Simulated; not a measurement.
# Hypothetical R-3 C: pressure series

Start from C (space group R-3, No. 148; a hypothetical phase, not in the database extracts checked).

```cif
data_C8
_chemical_formula_sum 'C8'
_space_group_name_H-M_alt 'P 1'
_space_group_IT_number 1
_cell_length_a 3.86640
_cell_length_b 3.86640
_cell_length_c 3.86640
_cell_angle_alpha 109.578
_cell_angle_beta 109.578
_cell_angle_gamma 109.578
loop_
_space_group_symop_operation_xyz
  'x, y, z'
loop_
_atom_site_label
_atom_site_type_symbol
_atom_site_fract_x
_atom_site_fract_y
_atom_site_fract_z
_atom_site_occupancy
C1 C 0.00006 0.69129 0.50024 1
C2 C 0.99994 0.30871 0.49976 1
C3 C 0.50024 0.00006 0.69129 1
C4 C 0.49976 0.99994 0.30871 1
C5 C 0.69129 0.50024 0.00006 1
C6 C 0.30871 0.49976 0.99994 1
C7 C 0.70011 0.70011 0.70011 1
C8 C 0.29989 0.29989 0.29989 1
```

Cell and atoms are relaxed at each pressure.

The values are results of PBEsol/PAW, spin-orbit coupling left out, not measurements.

```tsv
pressure (GPa)	volume per atom (Å³/atom)
-2	5.569
-1	5.554
0	5.540
0.3	5.535
0.7	?
1.5	5.518
3	5.497
5	5.470
7.5	5.437
```

**Question.** Fit the third-order Birch–Murnaghan form P(V) = (3B₀/2)[(V₀/V)^(7/3) − (V₀/V)^(5/3)]·[1 + (3/4)(B₀′ − 4)((V₀/V)^(2/3) − 1)] (squares taken in P) to the rows shown and predict the withheld row.

**Answer.** Least squares on the printed values gives V₀ = 5.540 Å³/atom, B₀ = 382 GPa, B₀′ = 5.2; this predicts 5.529 Å³/atom, and the run gives 5.530 Å³/atom, in agreement.

Load acts through the strain it causes; cell and atoms are relaxed under it. Stability against distortions was not tested. Competing high-pressure phases were not computed.
